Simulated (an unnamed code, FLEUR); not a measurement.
An unnamed-code input for a self-consistent single point of Ca2Si (Fm-3m, 3 atoms in the cell) (DFT, PBEsol, plane waves, PAW files made with PBE):

Unnamed-code input:
```yaml
# Ca2Si
crystal:
  lattice:
    - [0.00000000, 3.51353000, 3.51353000]
    - [3.51353000, 0.00000000, 3.51353000]
    - [3.51353000, 3.51353000, 0.00000000]
  atoms:
    - { symbol: Ca, position: [0.75000000, 0.75000000, 0.75000000] }
    - { symbol: Ca, position: [0.25000000, 0.25000000, 0.25000000] }
    - { symbol: Si, position: [0.00000000, 0.00000000, 0.00000000] }
basis:
  ecutwfc: 420.0
kpoints:
  mp_grid: { grid: [8, 8, 8] }
hamiltonian:
  xc: pbesol
  pseudopotentials: { paw: { folder: ./paw }, kind: paw }
scf:
  occupations: { method: fixed }
output:
  forces: true
  eigenvalues: true
  stress: true
```

**Question.** Give the FLEUR input for the same structure, mesh, smearing and functional.

**Answer.** This is the input that was run; spellings and numerical settings could be chosen otherwise.

Input of the input generator:

```
Ca2Si crystal
&input film=f /
-0.0000000000 6.6396094307 6.6396094307
6.6396094307 -0.0000000000 6.6396094307
6.6396094307 6.6396094307 -0.0000000000
1.0
1.0 1.0 1.0

3
20 0.7500000000 0.7500000000 0.7500000000
20 0.2500000000 0.2500000000 0.2500000000
14 0.0000000000 0.0000000000 0.0000000000

&comp jspins=1 /
&exco xctyp='PBEs' /
&kpt div1=8 div2=8 div3=8 gamma=t /
&end /
```

```xml
<?xml version="1.0" encoding="UTF-8" standalone="no"?>
<fleurInput fleurInputVersion="0.39">
   <comment>
      Ca2Si crystal                                                                                       
   </comment>
   <calculationSetup>
      <cutoffs Kmax="3.8" Gmax="11.4" GmaxXC="11.4" numbands="0"/>
      <scfLoop itmax="60" minDistance="0.00001" maxIterBroyd="15" imix="Anderson" alpha="0.05" precondParam="0.0" spinf="2.0"/>
      <coreElectrons ctail="T" frcor="F" kcrel="0" coretail_lmax="0"/>
      <xcFunctional name="PBEs" relativisticCorrections="F"/>
      <magnetism jspins="1"/>
      <soc l_soc="F" theta="0.0" phi="0.0" spav="F"/>
      <expertModes spex="0" secvar="F"/>
      <geometryOptimization l_f="T" forcealpha="1.0" forcemix="BFGS" epsdisp="0.00001" epsforce="0.00001"/>
      <ldaU l_linMix="F" mixParam="0.05" spinf="1.0"/>
   </calculationSetup>
   <cell>
      <bzIntegration valenceElectrons="24.0" mode="hist" fermiSmearingEnergy="0.0001">
         <kPointListSelection listName="default-1"/>
         <!-- k-points included here -->
         <xi:include xmlns:xi="http://www.w3.org/2001/XInclude" href="kpts.xml"> </xi:include>
      </bzIntegration>
      <!-- symmetry operations included here -->
      <xi:include xmlns:xi="http://www.w3.org/2001/XInclude" href="sym.xml"> </xi:include>
      <bulkLattice scale="1.0">
         <bravaisMatrix>
            <row-1>    0.0000000000000000     6.6396094307000002     6.6396094307000002</row-1>
            <row-2>    6.6396094307000002     0.0000000000000000     6.6396094307000002</row-2>
            <row-3>    6.6396094307000002     6.6396094307000002     0.0000000000000000</row-3>
         </bravaisMatrix>
      </bulkLattice>
   </cell>
   <atomSpecies>
      <species name="Calcium (Ca)" element="Ca" atomicNumber="20">
         <mtSphere radius="2.63" gridPoints="925" logIncrement="0.013"/>
         <atomicCutoffs lmax="10" lnonsphr="8"/>
         <electronConfig flipSpins="F">
            <coreConfig>(1s1/2) (2s1/2) (2p1/2) (2p3/2)</coreConfig>
            <valenceConfig>(3s1/2) (3p1/2) (3p3/2) (4s1/2)</valenceConfig>
         </electronConfig>
         <energyParameters s="4" p="4" d="3" f="4"/>
         <lo type="SCLO" l="0" n="3" eDeriv="0"/>
         <lo type="SCLO" l="1" n="3" eDeriv="0"/>
      </species>
      <species name="Silicon (Si)" element="Si" atomicNumber="14">
         <mtSphere radius="2.12" gridPoints="747" logIncrement="0.015"/>
         <atomicCutoffs lmax="8" lnonsphr="6"/>
         <electronConfig flipSpins="F">
            <coreConfig>(1s1/2) (2s1/2) (2p1/2) (2p3/2)</coreConfig>
            <valenceConfig>(3s1/2) (3p1/2) (3p3/2)</valenceConfig>
            <stateOccupation state="(3p1/2)" spinUp="0.3333333333333" spinDown="0.3333333333333"/>
            <stateOccupation state="(3p3/2)" spinUp="0.6666666666667" spinDown="0.6666666666667"/>
         </electronConfig>
         <energyParameters s="3" p="3" d="3" f="4"/>
      </species>
   </atomSpecies>
   <atomGroups>
      <atomGroup species="Calcium (Ca)">
         <relPos label="                   1">-1.000/4.000 -1.000/4.000 -1.000/4.000</relPos>
         <relPos label="                   2">1.000/4.000 1.000/4.000 1.000/4.000</relPos>
         <force calculate="T" relaxXYZ="TTT"/>
      </atomGroup>
      <atomGroup species="Silicon (Si)">
         <relPos label="                   3">.0000000000 .0000000000 .0000000000</relPos>
         <force calculate="T" relaxXYZ="TTT"/>
      </atomGroup>
   </atomGroups>
   <output dos="F" band="F" slice="F">
      <checks vchk="F" cdinf="F"/>
      <bandDOS minEnergy="-.5*Htr" maxEnergy="0.5*Htr" sigma="0.015" storeEVData="T"/>
      <vacuumDOS vacdos="F" integ="F" star="F" nstars="0" locx1="0.0" locy1="0.0" locx2="0.0" locy2="0.0" nstm="0" tworkf="0.0"/>
      <unfoldingBand unfoldBand="F" supercellX="1" supercellY="1" supercellZ="1"/>
      <plotting iplot="0" polar="F">
         <plot TwoD="T" vec1="  1.0  0.0  0.0" vec2="  0.0  1.0  0.0" vec3="  0.0  0.0  1.0" zero="  0.0  0.0  0.0" file="plot"/>
      </plotting>
      <chargeDensitySlicing numkpt="0" minEigenval="0.0" maxEigenval="0.0" nnne="0" pallst="F"/>
      <specialOutput eonly="F"/>
      <magneticCircularDichroism mcd="F" energyLo="-10.0" energyUp="0.0"/>
   </output>
  <!-- We include the file relax.xml here to enable relaxations (see documentation) -->
  <xi:include xmlns:xi="http://www.w3.org/2001/XInclude" href="relax.xml"> <xi:fallback/> </xi:include>
</fleurInput>
```

Basis settings and potentials, where a program has them, do not carry over. This input uses DFT, PBEsol, all-electron FLAPW (FLEUR), scalar-relativistic valence. Both were run: gap on the mesh 0.426 eV in the unnamed code and 0.427 in FLEUR.

On FLEUR: the starting cell comes from a database of computed structures (which also holds hypothetical and non-ambient phases and stackings), without a prior relaxation at this level. For this run, on top of that: lattice scaled by 0.98. Values depend on the basis (sphere radii, cutoffs, local orbitals), which need not be converged.

On the unnamed code: the starting cell comes from a database of computed structures (which also holds hypothetical and non-ambient phases and stackings), without a prior relaxation at this level. For this run, on top of that: lattice scaled by 0.98.
